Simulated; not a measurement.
Base system: TlBr in the CsCl type structure (space group Pm-3m, No. 221; a = 4.053 Å). Axes: x, y, z lie along the cube axes.

All numbers come from PBE (plane waves to 420 eV, PAW, scalar-relativistic without spin-orbit coupling).

For the base:

Volume per atom: 33.29 Å³
Pressure: -0.01 GPa
Band gap: 1.99 eV

Perturbation: tensile biaxial strain of 1.67 % in the plane normal to [111], as in epitaxy on a mismatched substrate; the out-of-plane cell vector and the atoms relax.

**Question.** Estimate the effect on the volume per atom, pressure and band gap.

**Answer.** The volume per atom grows by 0.52 Å³ (33.29 Å³ → 33.81 Å³); the pressure (mean of the normal stresses, compression positive) drops by 0.25 GPa to -0.26 GPa; the band gap increases by 0.023 eV, from 1.99 eV to 2.02 eV.

Spin-orbit coupling, missing from the scalar runs, can matter with Tl. Stability against distortions was not tested.

The program is an electronic-structure code.
